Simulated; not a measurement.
Amorphous Si$_{24}$O$_{48}$Rh, 73 atoms at 2.33 g/cm³, one PBE-relaxed geometry, zone centre. Methods: PBE, scalar-relativistic without spin-orbit coupling; r2SCAN, scalar-relativistic without spin-orbit coupling; HSE06, scalar-relativistic without spin-orbit coupling. Plane waves to 420 eV (r2SCAN 500 eV); exact exchange is cut at the cell's faces. All three methods give a net moment of 1 μB per cell but an absolute one of 2.5 to 3.2 μB, so the cell holds spin density of both signs; no other spin state is compared here, and another could have other spacings. In the spin-polarised cell the level spacing at the Fermi energy can part levels of unlike spin. At PBE the levels at both edges of the gap are localised (band-tail or defect states), and the nearest spread-out levels lie 5.4 eV apart at the zone centre.

It comes from a melt-quench run on a machine-learned potential (CHGNet), relaxed afterwards by DFT. O atoms were pushed apart under 1.9 Å during the dynamics, to hinder bonds among them. The hot cell was widened where its pressure passed 15 GPa and was brought back towards the set density. It is the lowest in DFT energy of 2 quenches. It is a model cell: composition and starting density were chosen by hand, and all elements were melted together. No dispersion term was used. Its density started from a set value of 2.33 and ended at 2.33 g/cm³. Cooling (nominally 480 K/ps over its main leg) ran many orders faster than in experiment, which tends to leave more defects and strain. One small periodic cell is one sample of the glass; other quenches scatter about these values. The volume was held where the preparation left it, at a PBE pressure of -0.9 GPa (tension). Stress components on the final sampling reach 2.9 GPa.

The relaxation ran on the zone centre alone. At PBE the level spacing at the Fermi energy is 0.54 eV on a 2×2×2 Γ-centred mesh, and the spacing at the zone centre alone 0.58 eV.

Task: What zone-centre spacing does r2SCAN give, roughly?

Result: 1.28 eV (+0.70 eV against PBE).

Task: What zone-centre spacing does HSE06 give, roughly?

Result: 2.21 eV (+1.63 eV against PBE).

The highest filled and the lowest empty state spread over these numbers of atoms (participation numbers): PBE: 2.9 and 1.8; r2SCAN: 2.8 and 1.6; HSE06: 2.7 and 1.8.
